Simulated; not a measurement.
**TaS2, point defects**

The parent structure is a 27-atom supercell of TaS2 in the CdI2 type structure (space group P-3m1, No. 164; a = 3.329 Å, c = 5.786 Å; layered, stacked along the Cartesian z axis) at its relaxed geometry, with the symmetry kept. This is the undistorted 1T phase, which is unstable to a charge-density wave that shifts Ta atoms within the layers. A defect lowers the symmetry and can set off such shifts, so the displacements and pressures below may include part of that distortion as well as the defect's own relaxation.

One neutral defect a cell, atoms relaxed at fixed cell.

Level of theory: Kohn–Sham DFT with the PBE-D3(BJ) functional, run with PAW and 420 eV plane waves, no SOC, earlier PAW set.

```csv
case,largest displacement of a host atom from its site in the perfect cell,pressure
perfect supercell,–,0.0 GPa
Ta on a S site (antisite),0.29 Å,-1.0 GPa
"Ta vacancy, symmetric start",0.15 Å,1.6 GPa
"Li interstitial (started 2.35 Å from the nearest host atom), symmetric start",0.24 Å,1.3 GPa
```

The cell is small, so the values are those of an ordered compound at a high defect concentration; dilute-limit values will differ. Defects with a symmetric start kept the site's symmetry and may sit on a saddle; the others started slightly shaken. The final runs are not spin-polarised. An odd electron count without spin: TaS2.
